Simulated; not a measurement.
wurtzite CdS, (11-20) cell, strained to GaAs (held in plane at the PBE lattice of wurtzite GaAs, not its usual zinc-blende phase): strain -3.51 and -2.27 % in plane, +3.31 % along the normal after relaxing.

```xyz
8
Lattice="7.0127 0.0000 0.0000 0.0000 6.6741 0.0000 0.0000 0.0000 4.3355" Properties=species:S:1:pos:R:3 pbc="T T T"
Cd    -0.0109    -0.0180     0.0000
S      0.0865     2.5275     0.0000
Cd     4.6860     3.3190     0.0000
S      4.5887     5.8646     0.0000
Cd     3.4955    -0.0180     2.1677
S      3.5928     2.5275     2.1677
Cd     1.1796     3.3190     2.1677
S      1.0823     5.8646     2.1677
```

Values marked by level come from PBE (plane waves to 420 eV, PAW); HSE06 (plane waves to 420 eV, PAW). Geometries and values that name no level are of the first. No spin–orbit coupling; PBE gaps are too small against experiment. Its k-point mesh 5×5×7, Fermi–Dirac width 0.01 eV. HSE06 ran on meshes of its own (3×3×5); its edges and gaps are taken over the mesh and over extra points off it, mostly where PBE has its edges.

All levels ran on one geometry.

```tsv
level	mesh	gap (eV)	valence edge over the mean potential (eV)	conduction edge (eV)
PBE	5×5×7	1.10	1.17	2.26
HSE06	3×3×5	2.11	0.52	2.63
```
